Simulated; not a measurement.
A computed series for KMgF3: response to strain

Base system: KMgF$_{3}$ in the cubic perovskite structure (space group Pm-3m, No. 221; a = 4.054 Å). Axes: x, y, z lie along the cube axes.

Strains are applied to the cell and any free atomic positions relax; under biaxial strain the out-of-plane vector relaxes too.

Computed with plane-wave PAW DFT at the PBE level (unnamed code 420 eV), no spin-orbit coupling.

Notes on the quantities. energy relative to the base: free energy F.

```tsv
biaxial strain, plane normal [111], relaxed out of plane (%)	energy relative to the base (meV/atom)
-2.5	7.7
-2	?
-1.5	2.7
-1	1.2
-0.5	0.3
0	0.0
```

**Question.** Fit ΔE = Aε² + Bε³ (ε in %) to the rows shown and predict the withheld row.

**Answer.** Least squares on the printed values gives A = 1.16 and B = -0.028 meV/atom (largest residual 0.0 meV/atom); this predicts 4.9 meV/atom, and the run gives 4.9 meV/atom, in agreement.

No phonon test of stability was made.
